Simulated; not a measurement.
Take Ir in the fcc (Cu type) structure (space group Fm-3m, No. 225; a = 3.8708 Å) as the base. Axes: x, y, z lie along the cube axes.

Calculations: PBE, spin-orbit coupling left out.

One change was made to it. Results:

```json
[
 {"quantity": "space group", "base": "Fm-3m (No. 225)", "after": "I4/mmm (No. 139)"},
 {"quantity": "pressure", "base": "0.0 GPa", "after": "6.6 GPa"},
 {"quantity": "energy relative to the base (free energy F)", "base": "0 meV/atom", "after": "+12 meV/atom"},
 {"quantity": "volume per atom", "base": "14.50 Å³", "after": "14.25 Å³"}
]
```

Task: Name the change that was made. Under biaxial strain the cell was relaxed along the plane normal; under uniaxial strain the other cell strains were held at zero.
A. isotropic strain +0.55 %
B. uniaxial strain ε_xx = +0.33 %
C. biaxial strain −1.43 %, plane normal [001]

Result: C, biaxial strain −1.43 %, plane normal [001]. For comparison, the energy relative to the base in the other runs: biaxial strain −1.51 %, plane normal [001] gives +14 meV/atom; isotropic strain +0.55 % gives +4.2 meV/atom; uniaxial strain ε_xx = +0.33 % gives +0.3 meV/atom.

The k-mesh was 21×21×21, Γ-centred, for the one-atom cell. Relaxations can't break the symmetry they start with, and stability was not tested.
